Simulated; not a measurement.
Response to strain in BaAg2GeS4

Base system: BaAg2GeS4 (space group I-42m, No. 121).

```yaml
crystal:
  lattice:
    - [-3.42299, 3.42299, 4.13971]
    - [3.42299, -3.42299, 4.13971]
    - [3.42299, 3.42299, -4.13971]
  atoms:
    - { symbol: Ge, position: [0.50000, 0.50000, 0.00000] }
    - { symbol: Ag, position: [0.75000, 0.25000, 0.50000] }
    - { symbol: Ag, position: [0.25000, 0.75000, 0.50000] }
    - { symbol: S, position: [0.53362, 0.53362, 0.37930] }
    - { symbol: S, position: [0.46638, 0.84569, 0.00000] }
    - { symbol: S, position: [0.15431, 0.15431, 0.62070] }
    - { symbol: S, position: [0.84569, 0.46638, 0.00000] }
    - { symbol: Ba, position: [0.00000, 0.00000, 0.00000] }
```

Cartesian axes are those of the cell as printed.

Strains are applied to the cell and any free atomic positions relax.

The values are results of an electronic-structure code, PBE, PAW, cutoff 420 eV, spin-orbit coupling left out, not measurements.

Notes on the quantities. energy relative to the base: free energy F.

| uniaxial strain ε_zz (%) | energy relative to the base (meV/atom) |
|---|---|
| -3 | 3.3 |
| -2.25 | ? |
| -1.5 | 0.8 |
| -0.75 | 0.2 |
| 0 | 0.0 |

Task: Fit ΔE = Aε² + Bε³ (ε in %) to the rows shown and predict the withheld row.

Result: Least squares on the printed values gives A = 0.345 and B = -0.0071 meV/atom (largest residual 0.0 meV/atom); this predicts 1.8 meV/atom, and the run gives 1.8 meV/atom, in agreement.

No phonon test of stability was made.
